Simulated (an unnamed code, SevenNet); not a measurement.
For NiAs-type CoSb, the machine-learned potential SevenNet-l3i5 (trained on PBE and PBE+U data) gives:

```
Quantity              Value
------------------  -------
lattice constant a  3.874 Å
c axis length       5.216 Å
```

Problem. What does r²SCAN+SOC (unnamed code, PAW) give for the same quantities?

Solution. 
- lattice constant a: 3.849 Å (falls by 0.6 %)
- lattice parameter c: 5.155 Å (falls by 1.2 %)

Changes are worked out from the printed values.

Unless a cell is named, each level is at its own relaxed cell (SevenNet-l3i5 16.95, r²SCAN+SOC 16.53 Å³/atom).

The unnamed code's density-functional and Hartree–Fock values are scalar-relativistic unless marked +SOC, with PAW data made under PBE.
